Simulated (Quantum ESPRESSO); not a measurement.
Several settings converged on CaMg (Pmm2, 4 atoms in the cell)

```
CaMg
1.0
    3.90916     0.00000     0.00000
    0.00000     5.69089     0.00000
    0.00000     0.00000     5.71262
Ca Mg
2 2
Direct
  0.50000   0.25000   0.75418
  0.50000   0.75000   0.25457
  0.00000   0.25000   0.24229
  0.00000   0.75000   0.75771
```

Base method: LDA (PZ), GBRV 1.5 ultrasoft (LDA) pseudopotentials (plane waves; Quantum ESPRESSO 7.5).

Base settings: ecutwfc = 40 Ry; ecutrho = 200 Ry; occupations = smearing; smearing = fd; degauss = 0.0073499 Ry; potentials = {Ca: ca_lda_v1.uspp.F.UPF, Mg: mg_lda_v1.4.uspp.F.UPF}; K_POINTS = automatic 3 2 2 0 0 0; conv_thr = 1e-10 Ry.

The count of work is k-points × plane waves × bands × iterations; it is no time. Core times come from one kind of shared machine, to one figure; runs under 30 s give none.

**The cutoff for other potential files**

Level: DFT, LDA (PW92), plane waves, PseudoDojo standard norm-conserving (LDA) pseudopotentials.

In this ladder: ecutrho = default; pseudopotentials = {Ca: Ca.upf, Mg: Mg.upf}.

The second cell is the first with its lattice scaled by 0.98.

The mesh stays at the base's, so the ladder's end is converged at best in this setting alone.

Only quantities that move along the ladder and can be compared are tabulated.

```csv
ecutwfc,free energy less the last step's (meV/atom),energy of the compressed cell less the first (meV/atom),pressure (GPa),largest difference of a force vector from the last step's (eV/Å),count of work / last,core time / last (rough)
38 Ry,10507.93,-60.95,-176.54,0.030,0.11,–
47 Ry,2888.96,-12.41,-74.10,0.004,0.16,–
59 Ry,325.90,-17.78,-15.77,0.001,0.22,–
72 Ry,12.26,-19.16,-3.17,0.000,0.30,0.1
85 Ry,0.59,-19.13,-2.28,0.000,0.35,0.2
128 Ry,0.18,-19.14,-2.27,0.000,0.65,0.4
170 Ry,0.00,-19.14,-2.27,0.000,1.0,1
```

Coarsest ecutwfc that holds the energy of the compressed cell less the first within 1 meV/atom of the last step, with all finer ones: 72 Ry, at 0.30 of the last step's count of work and about 0.1 of the last step's time; the step before is off by 1.4 meV/atom.

Coarsest ecutwfc that holds the free energy within 1 meV/atom of the last step, with all finer ones: 85 Ry, at 0.35 of the last step's count of work and about 0.2 of the last step's time; the step before is off by 12 meV/atom.

Coarsest ecutwfc that holds the forces within 0.005 eV/Å of the last step, with all finer ones: 47 Ry, at 0.16 of the last step's count of work; the step before is off by 0.030 eV/Å.

The energy difference between the two cells stays within 1 meV/atom of the last step's from 72 Ry on, the total only from 85 Ry on: much of the error is common to both cells and cancels.

At the lowest cutoff the pressure lies 174 GPa under the last step's, the usual sign of Pulay stress in an incomplete plane-wave basis.

**The density cutoff**

The second cell is the first with its lattice scaled by 0.98.

The mesh stays at the base's, so the ladder's end is converged at best in this setting alone.

Only quantities that move along the ladder and can be compared are tabulated.

| ecutrho | free energy less the last step's (meV/atom) | energy of the compressed cell less the first (meV/atom) | pressure (GPa) | core time / last (rough) |
|---|---|---|---|---|
| 80 Ry | -1.76 | -18.85 | -2.18 | – |
| 120 Ry | 0.31 | -19.20 | -2.30 | – |
| 160 Ry | 0.00 | -19.26 | -2.29 | – |
| 200 Ry | -0.02 | -19.25 | -2.29 | 0.4 |
| 240 Ry | 0.00 | -19.25 | -2.29 | 0.3 |
| 400 Ry | -0.01 | -19.25 | -2.29 | 0.5 |
| 640 Ry | 0.00 | -19.25 | -2.29 | 1 |

Coarsest ecutrho that holds the free energy within 0.5 meV/atom of the last step, with all finer ones: 120 Ry; the step before is off by 1.8 meV/atom.

Coarsest ecutrho that holds the energy of the compressed cell less the first within 0.2 meV/atom of the last step, with all finer ones: 120 Ry; the step before is off by 0.41 meV/atom.

Coarsest ecutrho that holds the pressure within 0.05 GPa of the last step, with all finer ones: 120 Ry; the step before is off by 0.12 GPa.

The energy difference between the two cells stays within 1 meV/atom of the last step's from 80 Ry on, the total only from 120 Ry on: much of the error is common to both cells and cancels.

On the base run: the starting cell comes from a database of computed structures (which also holds hypothetical and non-ambient phases and stackings), without a prior relaxation at this level. Its lattice was rescaled by up to half a per cent. One atom was moved a little off its site on purpose. Without a gap this mesh is coarse (it stands for a supercell whose shortest vector is 11 Å).
